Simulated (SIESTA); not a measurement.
Band structure of a (100) slab of ZrO2 (cut from a parent of space group no. 225; 6 atoms in the cell).

```
ZrO2
1.0
    3.51686     0.00000     0.00000
   -3.51686     3.51686     0.00000
    0.00000     0.00000    15.81760
O Zr
4 2
Direct
  0.50000   0.50000   0.37932
  0.50000   0.00000   0.37932
  0.50000   0.00000   0.54023
  0.50000   0.50000   0.54023
  0.00000   0.00000   0.62068
  0.00000   0.50000   0.45977
```

Level of theory: GGA PBE, numerical atomic orbitals DZP, PseudoDojo PBE standard norm-conserving potentials (rewritten from UPF to PSML) (SIESTA 5.4.2).

Settings: XC.functional = GGA; XC.authors = PBE; potentials = PseudoDojo PBE standard; PAO.BasisSize = DZP; PAO.EnergyShift = 0.01 Ry; MeshCutoff = 350 Ry; kgrid.MonkhorstPack = 11 11 1; OccupationFunction = FD; ElectronicTemperature = 580.23 K; MaxSCFIterations = 150; SCF.Mixer.Method = Broyden; SCF.Mixer.Weight = 0.2; SCF.Mixer.History = 6; SCF.DM.Tolerance = 1.0E-05.

The starting cell comes from a database of computed structures (which also holds hypothetical and non-ambient phases and stackings), without a prior relaxation at this level. The slab is cut from that crystal, and its faces are unrelaxed. Its lattice was rescaled in the plane by a random factor within 2.5 % of one. Spin polarisation is off, though cut faces can carry moments; the slab shows no gap. The two faces of this cut differ, and no dipole correction was used. Values carry the incompleteness of an atom-centred basis.

Levels in eV from the Fermi level, bands 21 to 26:
```json
[
 {"point": "M", "21": "-1.01", "22": "-1.01", "23": "-0.14", "24": "0.43", "25": "0.84", "26": "0.84"},
 {"point": "Γ", "21": "-2.17", "22": "-0.97", "23": "-0.46", "24": "0.30", "25": "0.30", "26": "1.13"},
 {"point": "X", "21": "-1.38", "22": "-1.38", "23": "-1.07", "24": "-0.68", "25": "-0.22", "26": "1.22"}
]
```

Bands cross the Fermi level along this path, so the cell is metallic at this level.

Higher empty bands are left out: an atom-centred basis made for the valence describes them poorly.
